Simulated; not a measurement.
**Response to strain in ZnGeAs2**

The parent structure is ZnGeAs2 in the chalcopyrite structure (space group I-42d, No. 122; a = 5.6549 Å, c = 11.1873 Å). Axes: x, y, z lie along a, b, c of the conventional cell.

Strains are applied to the cell and any free atomic positions relax.

Computed with an electronic-structure code, PBEsol, PAW, cutoff 420 eV, scalar-relativistic without spin-orbit coupling.

Notes on the quantities. energy relative to the base: free energy F; pressure: mean of the normal stresses, compression positive.

```
case                         band gap  shortest interatomic distance  energy relative to the base  pressure
---------------------------  --------  -----------------------------  ---------------------------  --------
base                          0.16 eV                        2.436 Å                   0 meV/atom   0.0 GPa
tensor shear ε_xz = +1.60 %      zero                        2.425 Å                +3.7 meV/atom   0.0 GPa
tensor shear ε_xz = +0.40 %   0.14 eV                        2.433 Å                +0.2 meV/atom  0.01 GPa
tensor shear ε_xz = +2.00 %      zero                        2.423 Å                +5.8 meV/atom   0.1 GPa
tensor shear ε_xz = +0.80 %   0.12 eV                        2.430 Å                +0.9 meV/atom  0.01 GPa
tensor shear ε_xz = +1.20 %   0.08 eV                        2.428 Å                +2.1 meV/atom  0.02 GPa
```

No phonon test of stability was made. The final runs are not spin-polarised. Gaps under 0.05 eV, about the width of the smearing, are given as zero. A zero or small gap of ZnGeAs2 can be the functional's error rather than a property of the material.
